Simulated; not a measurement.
## TaC: response to strain

Start from TaC in the rock salt structure (space group Fm-3m, No. 225; a = 4.463 Å; relaxed with 0.1 eV smearing). Axes: x, y, z lie along the cube axes.

Strains are applied to the cell and any free atomic positions relax; under biaxial strain the out-of-plane vector relaxes too.

All numbers come from plane-wave PAW DFT at the r2SCAN level (unnamed code 500 eV), no SOC, earlier PAW set.

Candidates:
(a) tensor shear ε_xy = −0.62 %
(b) biaxial strain +4.61 %, plane normal [111], relaxed out of plane
(c) biaxial strain −0.66 %, plane normal [001], relaxed out of plane
(d) biaxial strain −3.51 %, plane normal [001], relaxed out of plane

Notes on the quantities. energy relative to the base: free energy F.

**Question.** Order them by energy relative to the base, lowest first.

**Answer.** (a) tensor shear ε_xy = −0.62 % (+1.0 meV/atom), (c) biaxial strain −0.66 %, plane normal [001], relaxed out of plane (+2.6 meV/atom), (d) biaxial strain −3.51 %, plane normal [001], relaxed out of plane (+81 meV/atom), (b) biaxial strain +4.61 %, plane normal [111], relaxed out of plane (+88 meV/atom)

Stability against distortions was not tested. All final runs are without spin polarisation. An odd electron count without spin: TaC.
